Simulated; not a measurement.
Base system: MoP (space group P-6m2, No. 187; a = 3.242 Å, c = 3.194 Å). Axes: x lies along a and z along c of the hexagonal cell.

Method: DFT with PBE, PAW potentials and a 420 eV plane-wave cutoff, no spin-orbit coupling.

For the base:

| Item | Value |
|---|---|
| Volume per atom | 14.53 Å³ |

Perturbation: uniaxial stress, 8 GPa tension along x, with the cell and atoms free to relax against it.

What happens to the volume per atom?

The volume per atom goes up by 0.234 Å³, from 14.53 Å³ to 14.77 Å³.

How does this affect the energy relative to the base?

The energy increases by 12 meV/atom.

Without a gap, meshes like the base's 16×16×15 leave anisotropic stresses uncertain by several tenths of a GPa, and small strain energies with them. Load acts through the strain it causes; cell and atoms are relaxed under it. Stability under load was not tested beyond the relaxation. All final runs are without spin polarisation. An odd electron count without spin: MoP.
